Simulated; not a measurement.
## InSb in the rock salt structure (space group Fm-3m, No. 225)

```xyz
2
Lattice="0.0000 3.0439 3.0439 3.0439 0.0000 3.0439 3.0439 3.0439 0.0000" Properties=species:S:1:pos:R:3 pbc="T T T"
Sb     0.0000     0.0000     0.0000
In     3.0439     3.0439     3.0439
```

Calculations: r2SCAN (PAW, spin-orbit coupling left out). k-mesh 13×13×13 (Γ-centred); smearing 0.05 eV (Fermi–Dirac).

Volume per atom: 28.20 Å³
Density: 6.96 g/cm³
Band gap: zero
Total energy: -6055.522 eV/atom (σ→0; compares only within this code and set-up)

This is a hypothetical cell: at ambient pressure InSb takes the zinc blende structure. Relaxations can't break the symmetry they start with, and stability was not tested.
